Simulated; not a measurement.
# Response to strain in PbSe

Consider PbSe in the rock salt structure (space group Fm-3m, No. 225).

```xyz
2
Lattice="0.0000 3.1089 3.1089 3.1089 0.0000 3.1089 3.1089 3.1089 0.0000" Properties=species:S:1:pos:R:3 pbc="T T T"
Pb     0.0000     0.0000     0.0000
Se     3.1089     3.1089     3.1089
```

Cartesian axes are those of the cell as printed.

Strains are applied to the cell and any free atomic positions relax; under biaxial strain the out-of-plane vector relaxes too.

Method: Kohn–Sham DFT with the PBE functional, run with PAW and 420 eV plane waves, scalar-relativistic without spin-orbit coupling.

Candidates:
(a) biaxial strain +2.08 %, plane normal [111], relaxed out of plane
(b) biaxial strain −0.42 %, plane normal [111], relaxed out of plane
(c) biaxial strain +1.25 %, plane normal [111], relaxed out of plane
(d) biaxial strain +0.83 %, plane normal [111], relaxed out of plane
(e) biaxial strain −2.50 %, plane normal [111], relaxed out of plane

Notes on the quantities. energy relative to the base: free energy F.

**Question.** Order them by energy relative to the base, highest first.

**Answer.** (e) biaxial strain −2.50 %, plane normal [111], relaxed out of plane (+8.4 meV/atom), (a) biaxial strain +2.08 %, plane normal [111], relaxed out of plane (+5.5 meV/atom), (c) biaxial strain +1.25 %, plane normal [111], relaxed out of plane (+2.0 meV/atom), (d) biaxial strain +0.83 %, plane normal [111], relaxed out of plane (+0.9 meV/atom), (b) biaxial strain −0.42 %, plane normal [111], relaxed out of plane (+0.2 meV/atom)

Whether these cells are dynamically stable was not tested. The final runs are not spin-polarised.
